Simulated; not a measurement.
System: Si (I4₁/amd, No. 141, 2 atoms in the cell; start mp-92; high-pressure phase). Method: PBEsol (plane waves, PAW).

Numerical settings: plane-wave cutoff 520 eV, 24×24×24 k mesh, Fermi–Dirac smearing 0.05 eV, scalar-relativistic PAW data made under PBE.

Cell (relaxed at this level):

```xyz
2
Lattice="-2.3927 2.3927 1.3111 2.3927 -2.3927 1.3111 2.3927 2.3927 -1.3111" Properties=species:S:1:pos:R:3 pbc="T T T"
Si     2.3927     0.0000     0.6555
Si     0.0000     0.0000     1.3111
```

### Question
Give the computed bulk modulus.

### Answer

* **bulk modulus**: 115 GPa

The run finds no gap.

Note: the bulk modulus is −V dP/dV from two relaxed cells at ±2 % in volume; the relaxation could not lower the start's symmetry, so the cell can be a saddle point above a distorted one.

Cost on a shared machine: very roughly 2.6 core-minutes.

A start named mp-… is a Materials Project structure, which need not be a measured phase.

The program is a quantum-chemistry and plane-wave code.
